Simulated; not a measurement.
Consider GaP in the zinc blende structure (space group F-43m, No. 216; a = 5.506 Å).

The other end (x = 1) is GaAs in the zinc blende structure (space group F-43m, No. 216): 23.71 Å³/atom, gap 0.16 eV.

Computed with PBE/PAW, no SOC.

Before the change:

| Property | Result |
|---|---|
| Volume per atom | 20.87 Å³ |
| Band gap | 1.58 eV |

It is then changed as follows: a fraction x = 0.25 of the P sites is given to As, ordered in a cell of 8 atoms (starting symmetry I-42m) and fully relaxed.

Starting cell:

```
CELL_PARAMETERS angstrom
      0.00000    -5.56783     0.00000
      0.00000     0.00000    -5.56783
      5.56783     2.78392     2.78392
ATOMIC_POSITIONS crystal
  As 0.62500 0.62500 0.75000
  P  0.12500 0.12500 0.75000
  P  0.37500 0.87500 0.25000
  P  0.87500 0.37500 0.25000
  Ga 0.00000 0.00000 0.00000
  Ga 0.50000 0.50000 0.00000
  Ga 0.75000 0.25000 0.50000
  Ga 0.25000 0.75000 0.50000
```

Problem. What happens to the volume per atom and band gap?

Solution. The volume per atom increases by 0.666 Å³ (20.87 Å³ → 21.53 Å³); the band gap falls by 0.38 eV, from 1.58 eV to 1.20 eV.

These are small ordered cells, not random alloys; other orderings at the same x differ. No phonon test of stability was made. The zero or small gap of GaAs can change with the level of theory.
